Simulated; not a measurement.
**Effect of electrons 7.0×10^21 cm⁻³ on SiS2**

The reference is SiS2 (space group Ibam, No. 72; a = 5.803 Å, b = 9.892 Å, c = 5.546 Å; made of chains).

It is then changed as follows: electron doping at 7.0×10^21 cm⁻³ (1.11 per cell), with a uniform compensating background at fixed cell and a 300 K Fermi–Dirac width.

The values are results of DFT with r2SCAN, PAW potentials and a 500 eV plane-wave cutoff, no spin-orbit coupling, not measurements. Γ-centred 12×12×12 mesh, Fermi–Dirac width 0.0259 eV.

```json
[
 {"quantity": "gap between the host's bands", "base": "3.31 eV", "changed": "3.05 eV", "shift": "-0.26 eV"},
 {"quantity": "gap character", "base": "indirect, Σ₀–Γ (22 % along) → G₀–X (25 % along)", "changed": "indirect, Σ₀–Γ (11 % along) → k = (0.417, 0.417, -0.417) in the run's primitive reciprocal basis", "shift": "–"},
 {"quantity": "largest internal atomic displacement", "base": "–", "changed": "0.057 Å", "shift": "–"},
 {"quantity": "Fermi level relative to the doped band's edge (positive inside the band; to 0.05 eV)", "base": "–", "changed": "+0.65 eV", "shift": "–"}
]
```

Carriers are added with a uniform compensating background; total energy and stress of such cells depend on the potential's zero and are not compared; many-body gap narrowing is missing at this level. Stability against distortions was not tested. No dispersion term is included, though the crystal is made of layers, chains or molecules, so its spacings can come out too wide.
